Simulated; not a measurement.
The parent structure is CdTe in the zinc blende structure (space group F-43m, No. 216).

```cif
data_CdTe
_chemical_formula_sum 'Te1 Cd1'
_space_group_name_H-M_alt 'P 1'
_space_group_IT_number 1
_cell_length_a 4.58879
_cell_length_b 4.58879
_cell_length_c 4.58879
_cell_angle_alpha 60.000
_cell_angle_beta 60.000
_cell_angle_gamma 60.000
loop_
_space_group_symop_operation_xyz
  'x, y, z'
loop_
_atom_site_label
_atom_site_type_symbol
_atom_site_fract_x
_atom_site_fract_y
_atom_site_fract_z
_atom_site_occupancy
Te1 Te 0.75000 0.75000 0.75000 1
Cd1 Cd 0.00000 0.00000 0.00000 1
```

Method: PBEsol, PAW, cutoff 420 eV, no spin-orbit coupling, earlier PAW set.

Before the change:

* **Electron mass**: 0.055 mₑ (at Γ)
* **Lattice parameter a**: 12.263 bohr
* **Band gap**: 0.65 eV

It is then changed as follows: every Cd is replaced by Zn, then cell and atoms are relaxed.

Task: Predict the new electron mass, lattice parameter a and band gap.

Result: The electron mass goes from 0.055 mₑ (at Γ) to 0.083 mₑ (at Γ); the lattice parameter a falls by 0.8006 bohr, from 12.263 bohr to 11.463 bohr; the band gap goes up by 0.587 eV to 1.23 eV.

With Te present, leaving out spin-orbit coupling can change the band edges. Masses are band curvatures over ±0.01 Å⁻¹ around the edge. No phonon test of stability was made.
